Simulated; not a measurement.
We look at the surface energy of the Sn(100) slab, the mean of its two faces. Reaction: 12 Sn (white tin) → cell A.

Cell A: a slab of Sn (white tin, I4₁/amd) cut along (100), 12 atoms, rectangular cell of 5.95 × 3.22 Å (19.1 Å²), symmetry Pmna within 0.02 Å, 14.8 Å thick under 16 Å of vacuum, in-plane vectors held at the crystal's; planes from bottom to top: Sn2 × 6; all atoms within 0.5 Å of the crystal's sites, in a cell too small to show a reconstruction; spin state with PBE: run without spin, k-point mesh 8×14×1.
```
Sn
1.0
    5.94773     0.00000     0.00000
    0.00000     3.21542     0.00000
    0.00000     0.00000    30.86932
Sn
12
Cartesian
  0.00000   0.80676   8.04301
  0.00000   0.00690  10.96639
  2.97386   2.40467  10.96639
  2.97386   1.60480   8.04301
  0.00000   0.80176  13.96829
  0.00000   0.00210  16.90103
  2.97386   2.40947  16.90103
  2.97386   1.60981  13.96829
  0.00000   0.79696  19.90293
  0.00000  -0.00291  22.82631
  2.97386   2.41447  22.82631
  2.97386   1.61461  19.90293
```

Reference: Sn (white tin, I4₁/amd), 2 atoms in the cell, the relaxed perfect crystal repeated, atoms not moved again, k-point mesh 8×14×16 on the run's own vectors.

Plane-wave PAW calculations with the program, its PAW set soft_1, cutoff 420 eV. The structures are at rest with PBE, within the held lattices. Neutral cells; Fermi-Dirac smearing of at most 0.10 eV in the solids, energies taken to zero width. A dispersion term (D3(BJ), or D4 for r2SCAN) was computed beside these levels and is taken off wherever the name lacks it. Nuclei at rest; no vibrational terms. No structure search was made; lower ones may exist. The runs are scalar-relativistic, without spin-orbit coupling. No correction for cell size.

Problem. Give the value at the level PBE.

Solution. 0.38 J/m², for 12 Sn (white tin) → cell A.
